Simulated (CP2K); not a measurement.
# A self-consistent single point of CuRhO2 (R-3m, 4 atoms in the cell) with CP2K

Level of theory: LDA (Pade form), GPW, DZVP-MOLOPT-SR-GTH basis, GTH-PADE potentials (GTH_POTENTIALS) (CP2K 2026.2).

Input as run:

```
&GLOBAL
  PROJECT bulk
  RUN_TYPE ENERGY_FORCE
  PRINT_LEVEL MEDIUM
&END GLOBAL
&FORCE_EVAL
  METHOD Quickstep
  STRESS_TENSOR ANALYTICAL
  &DFT
    BASIS_SET_FILE_NAME BASIS_MOLOPT
    POTENTIAL_FILE_NAME GTH_POTENTIALS
    &QS
      METHOD GPW
      EPS_DEFAULT 1E-10
    &END QS
    &MGRID
      CUTOFF 600
      REL_CUTOFF 40
      NGRIDS 5
    &END MGRID
    &SCF
      SCF_GUESS ATOMIC
      EPS_SCF 1E-6
      MAX_SCF 100
      ADDED_MOS 8
      &DIAGONALIZATION
        ALGORITHM STANDARD
      &END DIAGONALIZATION
      &MIXING
        METHOD BROYDEN_MIXING
        ALPHA 0.3
        NBUFFER 12
        BETA 1
      &END MIXING
      &SMEAR ON
        METHOD FERMI_DIRAC
        ELECTRONIC_TEMPERATURE [K] 580.23
      &END SMEAR
    &END SCF
    &KPOINTS
      SCHEME MONKHORST-PACK 6 6 6
      GAMMA_CENTERED T
    &END KPOINTS
    &XC
      &XC_FUNCTIONAL PADE
      &END XC_FUNCTIONAL
    &END XC
    &PRINT
      &MO
        EIGENVALUES T
        OCCUPATION_NUMBERS T
        NDIGITS 8
        FILENAME mo
        &EACH
          QS_SCF 0
        &END EACH
        ADD_LAST NUMERIC
      &END MO
      &MULLIKEN ON
      &END MULLIKEN
    &END PRINT
  &END DFT
  &SUBSYS
    &CELL
      A 6.03186700 0.00000000 0.00000000
      B 5.22359100 3.01621000 0.00000000
      C 5.22359100 1.39980500 2.67171600
      PERIODIC XYZ
    &END CELL
    &COORD
      Cu       0.00000000     0.00000000     0.00000000
      Rh       8.23952450     2.20800750     1.33585800
      O       14.71310467     3.94278158     2.38540690
      O        1.76594433     0.47323342     0.28630910
    &END COORD
    &KIND Cu
      BASIS_SET DZVP-MOLOPT-SR-GTH
      POTENTIAL GTH-PADE-q11
    &END KIND
    &KIND Rh
      BASIS_SET DZVP-MOLOPT-SR-GTH
      POTENTIAL GTH-PADE-q17
    &END KIND
    &KIND O
      BASIS_SET DZVP-MOLOPT-SR-GTH
      POTENTIAL GTH-PADE-q6
    &END KIND
  &END SUBSYS
  &PRINT
    &FORCES ON
    &END FORCES
    &STRESS_TENSOR ON
    &END STRESS_TENSOR
  &END PRINT
&END FORCE_EVAL
```

Output (repeated stretches shortened):

```
 GLOBAL| Method name                                                        CP2K
 GLOBAL| Project name                                                       bulk
 GLOBAL| Run type                                                   ENERGY_FORCE

 CELL| Volume [angstrom^3]:                                            48.607538
 CELL| Vector a [angstrom]:       6.032     0.000     0.000   |a| =     6.031867
 CELL| Vector b [angstrom]:       5.224     3.016     0.000   |b| =     6.031868
 CELL| Vector c [angstrom]:       5.224     1.400     2.672   |c| =     6.031867
 CELL| Angle (b,c), alpha [degree]:                                    30.003027
 CELL| Angle (a,c), beta  [degree]:                                    30.003027
 CELL| Angle (a,b), gamma [degree]:                                    30.003030
 CELL| Numerically orthorhombic:                                              NO
 CELL| Periodicity                                                           XYZ

 DFT| Spin restricted Kohn-Sham (RKS) calculation                            RKS
 DFT| Multiplicity                                                             1
 DFT| Number of spin states                                                    1
 DFT| Charge                                                                   0
 DFT| XC density smoothing                                                  NONE
 DFT| XC derivatives                                                          PW

 QS| Method:                                                                 GPW
 QS| Density plane wave grid type                        NON-SPHERICAL FULLSPACE
 QS| Number of grid levels:                                                    5
 QS| Density cutoff [a.u.]:                                                300.0
 QS| Multi grid cutoff [a.u.]: 1) grid level                               300.0
   [... lines left out ...]
 BRILLOUIN| Wavefunction type                                            COMPLEX
 BRILLOUIN| List of Kpoints [2 Pi/Bohr]                                      112
 BRILLOUIN| Number           Weight            X              Y              Z
 BRILLOUIN|     1           0.00926       -0.33333       -0.33333       -0.33333
 BRILLOUIN|     2           0.00926       -0.33333       -0.33333       -0.16667
 BRILLOUIN|     3           0.00926       -0.33333       -0.33333        0.00000
   [... 109 lines left out ...]
 *******************************************************************************

 Extrapolation method: initial_guess

 Re-scaling the density matrix to get the right number of electrons
                  # Electrons              Trace(P)               Scaling factor
                           40                40.000                        1.000

 Number of electrons:                                                         40
 Number of occupied orbitals:                                                 20
 Number of molecular orbitals:                                                28

 Number of orbital functions:                                                 77
 Number of independent orbital functions:                                     77
 SCF WAVEFUNCTION OPTIMIZATION

  Step     Update method      Time    Convergence         Total energy    Change
     1 NoMix/Diag. 0.30E+00      -     0.75085107      -190.3370696685 -1.90E+02
     2 Broy./Diag. 0.30E+00      -     0.27341014      -190.7943541229 -4.57E-01
     3 Broy./Diag. 0.30E+00      -     0.06766659      -190.0406168629  7.54E-01
     4 Broy./Diag. 0.30E+00      -     0.01888588      -190.2042096703 -1.64E-01
     5 Broy./Diag. 0.30E+00      -     0.00734895      -190.1520282169  5.22E-02
     6 Broy./Diag. 0.30E+00      -     0.00394271      -190.1133403450  3.87E-02
     7 Broy./Diag. 0.30E+00      -     0.00155685      -190.1412896104 -2.79E-02
   [... 3 lines left out ...]
    11 Broy./Diag. 0.30E+00      -     0.00005043      -190.1428497808 -1.16E-03
    12 Broy./Diag. 0.30E+00      -     0.00002706      -190.1430042142 -1.54E-04
    13 Broy./Diag. 0.30E+00      -     0.00000193      -190.1429491435  5.51E-05
    14 Broy./Diag. 0.30E+00      -     0.00000318      -190.1429380076  1.11E-05
    15 Broy./Diag. 0.30E+00      -     0.00000042      -190.1429407308 -2.72E-06
  *** SCF run converged in    15 steps ***

  Electronic density on regular grids:        -39.9999999813        0.0000000187
  Core density on regular grids:               39.9999999978       -0.0000000022
  Total charge density on r-space grids:        0.0000000164
  Total charge density g-space grids:           0.0000000164

  Overlap energy of the core charge distribution:               0.00000008533813
  Self energy of the core charge distribution:               -340.53474138372593
  Core Hamiltonian energy:                                     91.13974257649264
  Hartree energy:                                              84.84637016356940
  Exchange-correlation energy:                                -25.59430642787267
  Electronic entropic energy:                                  -0.00000574454979
  Fermi energy:                                                 0.27421534828584

  Total energy:                                              -190.14294073078813
  Total energy (extrapolated to T->0):                       -190.14293785851322

                     Mulliken Population Analysis

 #  Atom  Element  Kind  Atomic population                           Net charge
       1     Cu       1         10.908184                              0.091816
       2     Rh       2         16.180009                              0.819991
       3     O        3          6.455903                             -0.455903
       4     O        3          6.455903                             -0.455903
 # Total charge                             40.000000                  0.000000

 ENERGY| Total FORCE_EVAL ( QS ) energy [hartree]           -190.142938316589380

 FORCES| Atomic forces [hartree/bohr]
 FORCES|   Atom     x               y               z               |f|
 FORCES|      1  5.06510179E-09 -5.01450651E-10 -2.34335432E-09   5.60339347E-09
 FORCES|      2 -2.89684264E-09  4.13277550E-10 -1.67399403E-09   3.37116473E-09
 FORCES|      3 -1.14883884E-02 -3.07870958E-03 -1.86263749E-03   1.20387266E-02
 FORCES|      4  1.14883862E-02  3.07870966E-03  1.86264151E-03   1.20387252E-02
 FORCES| Sum    -2.20295657E-12 -2.11472159E-12  3.97656517E-13
 FORCES| Total atomic force                                       3.07947979E-12

 STRESS| Analytical stress tensor [bar]
 STRESS|                        x                   y                   z
 STRESS|      x       -1.55601947036E+05  -2.02489024737E+03  -1.22509607144E+03
 STRESS|      y       -2.02489024737E+03  -1.48591591008E+05  -3.28229057938E+02
 STRESS|      z       -1.22509607144E+03  -3.28229057938E+02  -1.48247402947E+05
 STRESS| 1/3 Trace                                            -1.50813646997E+05
```

The run converged in 15 iterations.

The starting cell comes from a database of computed structures (which also holds hypothetical and non-ambient phases and stackings), without a prior relaxation at this level. Its lattice was rescaled by a random factor within 2.5 % of one. Values carry the incompleteness of an atom-centred basis. With a pressure of about -15 GPa the cell is away from its equilibrium volume at this level.

Cost on one core of a shared machine: roughly 2 min.
